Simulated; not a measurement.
Cl on the 1x1 (0001) surface of hcp Ru, one in a 1x1 cell, energies for each (6.4 Å²). This is a full monolayer with Cl atoms crowded to 2.7 Å from each other, so the order of sites needn't hold for dilute Cl. Energies are against ½ Cl2(g), without zero-point or thermal terms; each row is named by its start.

Calculation: PBE (plane waves to 420 eV, PAW).

**Question.** Which site binds most strongly?
A) top Ru
B) hollow Ru-Ru-Ru over Ru at depth 2.1 Å
C) hollow Ru-Ru-Ru

**Answer.** A, top Ru. Adsorption energies: top Ru -0.62 eV; hollow Ru-Ru-Ru -0.27 eV; hollow Ru-Ru-Ru over Ru at depth 2.1 Å -0.22 eV.
